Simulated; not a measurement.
The starting structures come from a database of crystals and need not be the phases stable at ambient conditions.

Consider the following.

```
CdTe
1.0
    4.67575     0.00000     0.00000
    0.00000     7.63690     0.00000
    2.29233     0.00000     4.07528
Cd Te
2 2
Direct
  0.84847   0.00017   0.84847
  0.15153   0.50017   0.15153
  0.18219   0.12483   0.18219
  0.81781   0.62483   0.81781
```

Space group of this cell: Cmc2_1. The cell is taken as given; by r2SCAN its mean pressure is -1.2 GPa.

All values below come from r2SCAN (plane waves, PAW).

The current runs along the normal of the first two printed vectors; no spin-orbit coupling. Scaled by the factor s: both lengths across the current (ions clamped). The meshes follow the cell: 8×4×8 and 8×4 across at s = 0.98, 8×4×8 and 6×4 across at s = 1.00, 8×4×8 and 6×4 across at s = 1.02.

```csv
s,mean pressure (GPa),slowest mid-gap decay constant κ (1/Å)
0.98,0.4,0.088
1.00,-1.2,0.079
1.02,-2.4,?
```

Take the slope of the slowest mid-gap decay constant κ against ln s from the two given rows, extrapolate to s = 1.02, and say what the run there gives.

Slope = (0.088 − 0.079) / ln 0.98 = -0.445 1/Å. The line gives 0.079 + (-0.445) × ln 1.02 = 0.070 1/Å. The run gives 0.071 1/Å, which agrees with the line within the rounding of the rows.
